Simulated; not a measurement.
A structure of zinc blende SiC, (110) cell, strained to GaN -2.0% (held in plane at the lattice of GaN strained by -2 %) off equilibrium:

```yaml
crystal:
  lattice:
    - [3.15201, 0.00000, 0.00000]
    - [0.00000, 4.45756, 0.00000]
    - [0.00000, 0.00000, 3.05707]
  atoms:
    - { symbol: Si, position: [0.00000, 0.00000, 0.00000] }
    - { symbol: C, position: [0.50000, 0.25000, 0.00000] }
    - { symbol: Si, position: [0.50000, 0.50000, 0.50000] }
    - { symbol: C, position: [0.00000, 0.75000, 0.50000] }
```

The numbers are results of PBE (plane waves to 420 eV, PAW), not measurements. Spin–orbit coupling is left out. Its k-point mesh 10×7×10, Fermi–Dirac width 0.01 eV.

What forces act on the atoms (eV/Å, in the order given), and what is the pressure?


```csv
atom,Fx,Fy,Fz
Si1,0.000,0.196,0.000
C2,0.000,-0.196,0.000
Si3,0.000,0.196,0.000
C4,0.000,-0.196,0.000
```

Pressure: -4.35 GPa.
